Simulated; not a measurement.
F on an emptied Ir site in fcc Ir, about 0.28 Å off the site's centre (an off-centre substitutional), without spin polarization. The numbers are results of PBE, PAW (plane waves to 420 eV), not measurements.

Input file:

Input:
```yaml
crystal:
  lattice:
    - [7.74196598, 0.0, 0.0]
    - [0.0, 7.74196598, 0.0]
    - [0.0, 0.0, 7.74196598]
  atoms:
    - { symbol: Ir, position: [0.0038360103, 0.2523028088, 0.2523028088] }
    - { symbol: Ir, position: [0.2578795127, 0.0, 0.2540750771] }
    - { symbol: Ir, position: [0.2578795127, 0.2540750771, 0.0] }
    - { symbol: Ir, position: [0.0040497228, 0.0, 0.5] }
    - { symbol: Ir, position: [0.0038360103, 0.2523028088, 0.7476971912] }
    - { symbol: Ir, position: [0.2578795127, 0.0, 0.7459249229] }
    - { symbol: Ir, position: [0.254512347, 0.2507074629, 0.5] }
    - { symbol: Ir, position: [0.0040497228, 0.5, 0.0] }
    - { symbol: Ir, position: [0.0038360103, 0.7476971912, 0.2523028088] }
    - { symbol: Ir, position: [0.254512347, 0.5, 0.2507074629] }
    - { symbol: Ir, position: [0.2578795127, 0.7459249229, 0.0] }
    - { symbol: Ir, position: [0.0044799117, 0.5, 0.5] }
    - { symbol: Ir, position: [0.0038360103, 0.7476971912, 0.7476971912] }
    - { symbol: Ir, position: [0.254512347, 0.5, 0.7492925371] }
    - { symbol: Ir, position: [0.254512347, 0.7492925371, 0.5] }
    - { symbol: Ir, position: [0.5041777256, 0.0, 0.0] }
    - { symbol: Ir, position: [0.5052994183, 0.2502034682, 0.2502034682] }
    - { symbol: Ir, position: [0.7539102944, 0.0, 0.2502650713] }
    - { symbol: Ir, position: [0.7539102944, 0.2502650713, 0.0] }
    - { symbol: Ir, position: [0.5033213537, 0.0, 0.5] }
    - { symbol: Ir, position: [0.5052994183, 0.2502034682, 0.7497965318] }
    - { symbol: Ir, position: [0.7539102944, 0.0, 0.7497349287] }
    - { symbol: Ir, position: [0.7542643045, 0.249704868, 0.5] }
    - { symbol: Ir, position: [0.5033213537, 0.5, 0.0] }
    - { symbol: Ir, position: [0.5052994183, 0.7497965318, 0.2502034682] }
    - { symbol: Ir, position: [0.7542643045, 0.5, 0.249704868] }
    - { symbol: Ir, position: [0.7539102944, 0.7497349287, 0.0] }
    - { symbol: Ir, position: [0.5050207072, 0.5, 0.5] }
    - { symbol: Ir, position: [0.5052994183, 0.7497965318, 0.7497965318] }
    - { symbol: Ir, position: [0.7542643045, 0.5, 0.750295132] }
    - { symbol: Ir, position: [0.7542643045, 0.750295132, 0.5] }
    - { symbol: F, position: [0.0402719539, 0.0, 0.0] }
  host:
    repeats: [2, 2, 2]
    atoms:
      - { symbol: Ir, position: [0.0, 0.0, 0.0] }
      - { symbol: Ir, position: [0.0, 0.5, 0.5] }
      - { symbol: Ir, position: [0.5, 0.0, 0.5] }
      - { symbol: Ir, position: [0.5, 0.5, 0.0] }
basis:
  ecutwfc: 420
  ecutrho_ratio: 4
  xc_grid: 2
kpoints:
  mp_grid: { grid: [6, 6, 6], shift: [0.5, 0.5, 0.5] }
hamiltonian:
  xc: pbe
  dispersion: none
  pseudopotentials: { kind: paw }
scf:
  n_extra_bands: 63
  occupations: { method: fermi_dirac, width: 0.05 }
checkpoint:
  read: qp0m0.run
  write: qp0m0.mesh.run
  write_every: 1000
  write_wavefunctions: false
output:
  forces: true
  eigenvalues: true
  eigenstates:
    kpoints:
      - [0.0, 0.0, 0.0]
    e_range: [-1.0, 1.0]
    localisation: true
```

Log, shortened and rounded:

```
WARN dft: RAYON_NUM_THREADS=8 ignored (pool sized by the plan → 8); use --threads N
Pseudopotentials: kind: paw
Pseudopotential: Ir, paw, valence charge 17
Pseudopotential: F, paw, valence charge 7
Functional definition: PBE
Crystal: 32 atoms, lattice volume = 464.038 Å³
Basis set: ecut = 420 eV, 9045 PW (Γ), exchange–correlation on 108×108×108 points (8 copies of the dense FFT grid, shifted against one another)
Bands: 330, of which v1, the nominal top of the filled ones, is band 267 counted from 1 (266 counted from 0)
Symmetry: 8 space group operations
Space group: P4mm (ITA 99), of the structure as read, at distance tolerance 7.7e-5 Å
k-points: 18 of 216 (time reversal used)
Initial density: read from a saved state, or passed on in memory by an earlier SCF of this step, an earlier step, the calling program or the single point that …
Stability of the state it starts from, as read at its close in the unpolarized treatment …
Initial wavefunctions: pseudopotential atomic-orbital guess
Eigensolver: davidson
Functional: x = pbe(κ = 0.804, μ = 0.219515), c = pbe(β = 0.066725)
iter 1 solved again at ethr=4.99e-8 eV; its pass at ethr=3.10e-3 eV (dr2=2.67e-4 eV) is discarded
SCF iter   1: F=—  HF=-370798.577234 eV  |F-HF|=—  |Δ(HF+E_count)|=         —  Δρ=7.00e-7  dr2=2.72e-9  ethr=4.99e-8  ⟨swp⟩=4.1  Hψ=36459  notcnv=0
all-band conjugate gradients solve this SCF's bands
preconditioner: auto → Kerker (q_TF=auto, 2.793 Å⁻¹)
SCF iter   2: F=—  HF=-370798.579029 eV  |F-HF|=—  |Δ(HF+E_count)|=   1.80e-3  Δρ=3.54e-7  dr2=6.21e-10  ethr=1.00e-12  ⟨swp⟩=3.4  Hψ=26555  notcnv=0
SCF iter   3: F=-370798.579029 eV  HF=-370798.579029 eV  |F-HF|=3.49e-10  |Δ(HF+E_count)|=  5.82e-11  Δρ=2.31e-7  dr2=2.81e-10  ethr=1.00e-12  ⟨swp⟩=1.0  Hψ=11952  notcnv=0
SCF 1 converged in 3 iterations: F = -370798.579029 eV  dr2 = 2.81e-10
NSCF: frozen V_eff on 1 k-points
SCF converged after 3 iterations
Free energy (F): -370798.579029 eV
Harris-Foulkes:  -370798.579029 eV  (|F-HF|=3.49e-10)
Internal energy: -370798.320033 eV  (E = F + TS)
E sigma→0 (E₀):  -370798.449531 eV
Entropy (-TS):   -0.258997 eV (-8.094 meV/atom)
Fermi energy:    24.217374 eV
--- Per-component energies (eV) ---
  E_band       = -3199.722132
  E_kinetic    = 19492.130464
  E_local      = -35604.540632  (includes V_loc(G=0)·N_el)
  E_nonlocal   = 2324.646239
  E_hartree    = 13614.973209
  E_xc         = -8376.736109
  E_vxc        = -9391.750546  (∫ρ·V_xc dr)
  E_paw        = -286123.009364  (= ΣΔE_a)
  E_vpaw       = -7250.156081  (= ΣTr[D̂ρ^β])
  E_aug_tail   = 0.003728  (compensation charges beyond the density's cutoff)
  E_ewald      = -76125.787569
  E_smearing   = -0.258997  (= −TS)
  E_closure    = 0.000000  (closes the sum)
  Σ components = -370798.579029   (vs F -370798.579029, Δ=0.00e0)
  [band-id]    e_kinetic+e_local+e_nonlocal+2·e_hartree+e_vxc+e_vpaw+e_augmentation_tail = -3199.720410   (vs E_band -3199.722132, Δ=1.72e-3)
--- Forces (eV/Å), atoms counted from 1 ---
  atom   1  Ir     0.00164045    -0.00326863    -0.00326863
  atom   2  Ir    -0.00298700     0.00000000    -0.00472002
  atom   3  Ir    -0.00298700    -0.00472002     0.00000000
  atom   4  Ir     0.00203221    -0.00000000     0.00000000
  atom   5  Ir     0.00164045    -0.00326863     0.00326863
  atom   6  Ir    -0.00298700     0.00000000     0.00472002
  atom   7  Ir     0.00237864     0.00248976     0.00000000
  atom   8  Ir     0.00203221    -0.00000000     0.00000000
  atom   9  Ir     0.00164045     0.00326863    -0.00326863
  atom  10  Ir     0.00237864    -0.00000000     0.00248976
  atom  11  Ir    -0.00298700     0.00472002     0.00000000
  atom  12  Ir    -0.00099210     0.00000000     0.00000000
  atom  13  Ir     0.00164045     0.00326863     0.00326863
  atom  14  Ir     0.00237864     0.00000000    -0.00248976
  atom  15  Ir     0.00237864    -0.00248976     0.00000000
  atom  16  Ir    -0.00562148    -0.00000000     0.00000000
  atom  17  Ir     0.00065194     0.00164348     0.00164348
  atom  18  Ir     0.00393141    -0.00000000    -0.00292861
  atom  19  Ir     0.00393141    -0.00292861     0.00000000
  atom  20  Ir     0.00144773    -0.00000000     0.00000000
  atom  21  Ir     0.00065194     0.00164348    -0.00164348
  atom  22  Ir     0.00393141    -0.00000000     0.00292861
  atom  23  Ir    -0.00268791     0.00091044     0.00000000
  atom  24  Ir     0.00144773     0.00000000     0.00000000
  atom  25  Ir     0.00065194    -0.00164348     0.00164348
  atom  26  Ir    -0.00268791     0.00000000     0.00091044
  atom  27  Ir     0.00393141     0.00292861     0.00000000
  atom  28  Ir    -0.00043681    -0.00000000     0.00000000
  atom  29  Ir     0.00065194    -0.00164348    -0.00164348
  atom  30  Ir    -0.00268791    -0.00000000    -0.00091044
  atom  31  Ir    -0.00268791    -0.00091044     0.00000000
  atom  32  F     -0.01162307    -0.00000000     0.00000000
  max |Σ_I F_I| component: 3.45e-6 eV/Å
--- Band table (eV; the first three rows and the last of 18) ---
  k-point 0: bands = [bands 256 to 277 of 330] ["23.1695", "23.1927", "23.1935", "23.2649", "23.3125", "23.3150", "23.3683", "23.6903", "23.7008", "23.8328", "23.8745", "23.9204", "23.9759", "24.1394", "24.1432", "24.2255", "24.5908", "24.6234", "24.7227", "24.7944", "24.8192", "25.0772"]
  k-point 1: bands = [bands 256 to 277 of 330] ["23.2952", "23.3115", "23.3902", "23.5099", "23.5645", "23.6090", "23.6481", "23.6850", "23.6958", "23.7268", "23.7731", "23.9504", "23.9737", "24.2061", "24.2548", "24.3272", "24.3836", "24.4662", "24.5985", "24.6510", "24.7149", "24.7287"]
  k-point 2: bands = [bands 256 to 277 of 330] ["23.3534", "23.5103", "23.5786", "23.7028", "23.7410", "23.8120", "23.9465", "24.0735", "24.1058", "24.1324", "24.1561", "24.2319", "24.2335", "24.2661", "24.2955", "24.3366", "24.3523", "24.3746", "24.5152", "24.5716", "24.6189", "24.6385"]
  k-point 17: bands = [bands 256 to 277 of 330] ["23.1177", "23.1805", "23.1968", "23.2650", "23.4324", "23.4530", "23.4754", "23.5250", "23.5485", "23.6931", "23.7046", "23.7048", "24.4003", "24.4587", "24.4840", "24.8514", "24.8904", "25.0738", "25.1273", "25.1288", "25.1884", "25.1940"]
```
